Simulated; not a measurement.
Abridged output:

```
Pseudopotential: Hf, paw, valence charge 26
Pseudopotential: S, paw, valence charge 6
Crystal: 3 atoms, lattice volume = 60.778 Å³
Basis set: ecut = 420 eV, 1153 PW (Γ), exchange–correlation on 48×48×80 points (8 copies of the dense FFT grid, shifted against one another)
Bands: 23, of which v1, the nominal top of the filled ones, is band 19 counted from 1 (18 counted from 0)
Symmetry: 12 space group operations
k-points: 84 of 726
Functional: x = pbesol(κ = 0.804, μ = 0.12345679012345678), c = pbesol(β = 0.046)
SCF iter   1: F=—  HF=-17373.552202 eV  |F-HF|=—  |Δ(HF+E_count)|=         —  Δρ=5.37e-3  dr2=3.05e-2  ethr=1.77e-3  ⟨swp⟩=5.4  Hψ=8191  notcnv=0
SCF iter   2: F=—  HF=-17373.546005 eV  |F-HF|=—  |Δ(HF+E_count)|=   6.20e-3  Δρ=1.90e-3  dr2=2.46e-3  ethr=8.03e-5  ⟨swp⟩=1.7  Hψ=2737  notcnv=0
SCF 1 converged in 10 iterations: F = -17373.545832 eV  dr2 = 2.89e-11
SCF converged after 10 iterations
Free energy (F): -17373.545832 eV
Internal energy: -17373.545752 eV  (E = F + TS)
E sigma→0 (E₀):  -17373.545792 eV
Entropy (-TS):   -0.000081 eV (-0.027 meV/atom)
Fermi energy:    11.036813 eV
  E_disp       = -1.011052  (pairwise vdW)
--- Forces (eV/Å), atoms counted from 1 ---
  atom   1  Hf     0.00000000     0.00000000     0.00000000
  atom   2  S      0.00000000     0.00000000     0.00096253
  atom   3  S      0.00000000    -0.00000000    -0.00096253
--- Stress (GPa, compression-positive) ---
        0.007136       0.000000       0.000000
        0.000000       0.007136      -0.000000
        0.000000      -0.000000       0.003497
  P = ⅓ Tr σ = 0.0059 GPa (0.059 kbar)
```

**Question.** What was computed, and what are the main results?

**Answer.** HfS₂ in the CdI2 type structure (space group P-3m1, No. 164; layered, stacked along the Cartesian z axis), 3 atoms in the cell, with PBEsol-D3(BJ) (PAW, without spin-orbit coupling). The last SCF converged to F = -17373.545832 eV, or -5791.1819 eV per atom, at a pressure of 0.01 GPa. The total energy compares only with runs of the same code, potentials and settings.

With Hf present, leaving out spin-orbit coupling can change the band edges. No phonon test of stability was made. The cell was made from TaS2 by this change: Ta → Hf.
